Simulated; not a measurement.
Consider CaSe in the rock salt structure (space group Fm-3m, No. 225; a = 5.958 Å). Axes: x, y, z lie along the cube axes.

The values are results of an electronic-structure code, PBE, PAW, cutoff 420 eV, no spin-orbit coupling, not measurements.

It is then changed as follows: the cell is compressed by 2.00 % along z with no lateral relaxation; the atoms relax in the strained cell.

Q: Predict the stress tensor and what it implies for the stiffness.

A: Stress of the strained cell less that of the base (GPa, compression positive):
```
   0.40    0.00    0.00
   0.00    0.40    0.00
   0.00    0.00    2.38
```

Then −Δσ_ii/ε with ε = -0.0200 gives secant stiffness values (nonlinear terms included at this strain): C33 ≈ 119 GPa, C13 ≈ 20 GPa and C23 ≈ 20 GPa.

Whether these cells are dynamically stable was not tested.
